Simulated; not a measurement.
Consider a 16-atom cell of (Zr,Nb)C started in the rock salt structure, site fractions Zr 0.625, Nb 0.375, short-range order -0.07 in the first shell of the mixed sites (0 is random, a negative value favours unlike neighbours), space group R-3m at the end, an ordered arrangement that its symmetry holds. Its start:

```yaml
crystal:
  lattice:
    - [0.00123, 4.63399, 4.63399]
    - [4.63399, 0.00123, 4.63399]
    - [4.63399, 4.63399, 0.00123]
  atoms:
    - { symbol: Nb, position: [0.00000, 0.00000, 0.00000] }
    - { symbol: Zr, position: [0.00000, 0.00000, 0.50000] }
    - { symbol: Zr, position: [0.00000, 0.50000, 0.00000] }
    - { symbol: Zr, position: [0.00000, 0.50000, 0.50000] }
    - { symbol: Zr, position: [0.50000, 0.00000, 0.00000] }
    - { symbol: Nb, position: [0.50000, 0.00000, 0.50000] }
    - { symbol: Nb, position: [0.50000, 0.50000, 0.00000] }
    - { symbol: Zr, position: [0.50000, 0.50000, 0.50000] }
    - { symbol: C, position: [0.25762, 0.25001, 0.25001] }
    - { symbol: C, position: [0.24999, 0.24238, 0.74999] }
    - { symbol: C, position: [0.24999, 0.74999, 0.24238] }
    - { symbol: C, position: [0.25364, 0.75364, 0.75364] }
    - { symbol: C, position: [0.74636, 0.24636, 0.24636] }
    - { symbol: C, position: [0.75001, 0.25001, 0.75762] }
    - { symbol: C, position: [0.75001, 0.75762, 0.25001] }
    - { symbol: C, position: [0.74238, 0.74999, 0.74999] }
```

The mixing enthalpy is taken against the end members in the rock salt type, relaxed in the same cell and mesh.

Computed with PBE (plane waves to 420 eV, PAW). No spin–orbit coupling; the runs are not spin-polarised. Its k-point mesh 5×5×5, Fermi–Dirac width 0.05 eV.

```
end member  weight  volume per atom (Å³)
----------  ------  --------------------
ZrC          0.625                 13.05
NbC          0.375                 11.28
```

Q: Predict the alloy's volume, bond lengths and mixing enthalpy.

A: 
| Quantity | Result |
|---|---|
| volume per atom | 12.31 Å³ |
| C–Zr bonds | 2.332 Å on average, from 2.310 to 2.348 (30) |
| C–Nb bonds | 2.272 Å on average, from 2.271 to 2.274 (18) |
| mixing enthalpy per site of the mixed sublattice | -29 meV |
| departure of the mean lattice parameter from Vegard's line | under 0.15 % |
